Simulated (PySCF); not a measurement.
PySCF 2.14.0, PBE0/def2-svp: N[SiH2]O[SiH2]OB(O)O, 16 atoms. The geometry is a generated start, not checked to be a minimum at this level.

```yaml
task: energy
method: pbe0
basis: def2-svp
mol.max_memory: 7000 MB
mf.init_guess: minao (default)
mf.DIIS: CDIIS (default)
mf.diis_space: 8 (default)
mf.conv_tol: 1e-09 (default)
mf.grids.level: 3 (default)
basis functions (reference run): 160
grid points (reference run): 201104
```

```xyz
16

Si    -2.6063     0.7153     0.3273
N     -3.1998    -0.0600    -1.0872
O     -1.0169     0.3874     0.3992
Si     0.1986    -0.6415     0.5636
O      1.5043     0.1380     0.0467
B      2.8333     0.1470    -0.1102
O      3.6404    -0.8561     0.3602
O      3.4125     1.1824    -0.7589
H     -2.6327     2.1784     0.3616
H     -3.2841     0.0867     1.4585
H     -2.5973    -0.1061    -1.8944
H     -4.1563     0.0677    -1.3714
H      0.0012    -1.8199    -0.2796
H      0.3488    -0.9621     1.9842
H      3.1892    -1.5642     0.8150
H      4.3651     1.1073    -0.8146
```

The reference run uses exact four-centre integrals. One run each, on a shared machine, so no times are given.

Settings tried, all else as in the reference:
- density fitting, auxbasis = def2-universal-jfit
- COSX exchange (sgx_fit, pjs) with fitted J, mf.with_df.grids_level_i = 1, mf.with_df.grids_level_f = 2 (default)
- COSX exchange (sgx_fit, pjs) with fitted J, mf.with_df.grids_level_i = 1, mf.with_df.grids_level_f = 3
- COSX exchange (sgx_fit, pjs) with fitted J, mf.with_df.grids_level_i = 1, mf.with_df.grids_level_f = 1
- COSX exchange (sgx_fit, pjs) with fitted J, mf.with_df.grids_level_i = 1, mf.with_df.grids_level_f = 4
- density fitting, auxbasis = autoaux
- density fitting of J alone, exact K
- density fitting

Task: Which of these stay within 1.0 meV/atom in energy of the reference run?

Result: Within it: density fitting; density fitting, auxbasis = autoaux; COSX exchange (sgx_fit, pjs) with fitted J, mf.with_df.grids_level_i = 1, mf.with_df.grids_level_f = 2 (default); COSX exchange (sgx_fit, pjs) with fitted J, mf.with_df.grids_level_i = 1, mf.with_df.grids_level_f = 1; COSX exchange (sgx_fit, pjs) with fitted J, mf.with_df.grids_level_i = 1, mf.with_df.grids_level_f = 3; density fitting of J alone, exact K; COSX exchange (sgx_fit, pjs) with fitted J, mf.with_df.grids_level_i = 1, mf.with_df.grids_level_f = 4. Outside: density fitting, auxbasis = def2-universal-jfit.

```csv
setting,energy against the reference
density fitting,−0.10 meV/atom
"density fitting, auxbasis = autoaux",+0.11 meV/atom
"COSX exchange (sgx_fit, pjs) with fitted J, mf.with_df.grids_level_i = 1, mf.with_df.grids_level_f = 2 (default)",−0.30 meV/atom
"COSX exchange (sgx_fit, pjs) with fitted J, mf.with_df.grids_level_i = 1, mf.with_df.grids_level_f = 1",−0.31 meV/atom
"COSX exchange (sgx_fit, pjs) with fitted J, mf.with_df.grids_level_i = 1, mf.with_df.grids_level_f = 3",−0.31 meV/atom
"density fitting of J alone, exact K",−0.32 meV/atom
"COSX exchange (sgx_fit, pjs) with fitted J, mf.with_df.grids_level_i = 1, mf.with_df.grids_level_f = 4",−0.32 meV/atom
"density fitting, auxbasis = def2-universal-jfit",+1400 meV/atom
```

Total energies are compared; such shifts often cancel in part in energy differences. sgx_fit (COSX, pjs=True) fits J as well, so its difference is the sum of the grid's shift in exchange and the fit's in Coulomb. def2-universal-jfit is made for Coulomb alone and misses functions that exchange needs. Also tried and not ranked: density fitting, auxbasis = def2-universal-jkfit (same energy as a listed run). The tolerance is a choice made for this comparison.
